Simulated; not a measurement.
**Ni2Si, pressure series**

Base system: Ni₂Si (space group Pnma, No. 62; a = 4.9156 Å, b = 3.6982 Å, c = 7.0080 Å; non-magnetic).

Cell and atoms are relaxed at each pressure.

Calculations: PBEsol (PAW; 420 eV plane waves; no spin-orbit coupling).

Notes on the quantities. enthalpy: H = E + PV relative to the base's energy.

```json
[
 {"change": "base", "density": "7.58 g/cm³", "enthalpy": "–"},
 {"change": "pressure 0.3 GPa", "density": "(withheld)", "enthalpy": "+0.02 eV/atom"},
 {"change": "pressure 0.7 GPa", "density": "(withheld)", "enthalpy": "+0.05 eV/atom"},
 {"change": "pressure 1.5 GPa", "density": "(withheld)", "enthalpy": "+0.10 eV/atom"}
]
```

**Question.** Fill in the withheld entries from the trend.

**Answer.** 
- pressure 0.3 GPa, density: 7.59 g/cm³
- pressure 0.7 GPa, density: 7.61 g/cm³
- pressure 1.5 GPa, density: 7.64 g/cm³

Load acts through the strain it causes; cell and atoms are relaxed under it. Whether these cells are dynamically stable was not tested. Starting moments died away, wholly or in part, for the base; another magnetic solution may exist. The final runs are not spin-polarised.
